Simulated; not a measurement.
An input (PBEsol (PAW, no spin-orbit coupling)):

Input:
```yaml
crystal:
  lattice:
    - [2.818938189, 0, 0]
    - [-1.4094690945, 2.4609597615, 0]
    - [0, 0, 2.8776311303]
  atoms:
    - { symbol: N, position: [0, 0, 0] }
    - { symbol: W, position: [0.3333333333, 0.6666666667, 0.5] }
basis: { ecutwfc: 420, ecutrho_ratio: 4, xc_grid: 2, fft_grid_basis: typed }
kpoints: { mp_grid: { grid: [23, 23, 20] } }
hamiltonian:
  xc: pbesol
  dispersion: none
  pseudopotentials: { kind: paw }
scf: { occupations: { method: fermi_dirac, width: 0.1 }, convergence: { dr2_threshold: 0.0000000002 } }
relax: { f_tol: 0.005, max_steps: 50 }
output: { forces: true, stress: true }
checkpoint: { write: state.ck, write_every: 1000 }
```

Which symmetry and how many k-points will the program report, and about how many plane waves at Γ?

Space group Amm2 (ITA 38) with 4 operations, k-points 1584 of 10580, and 397 plane waves at Γ.

And the final pressure?

3.21 GPa (compression positive).

The cells carry an imposed strain or load. Stability against distortions was not tested. All final runs are without spin polarisation. The cell was made from WN (space group P-6m2, No. 187) by this change: uniaxial strain ε_xx = −0.80 %.
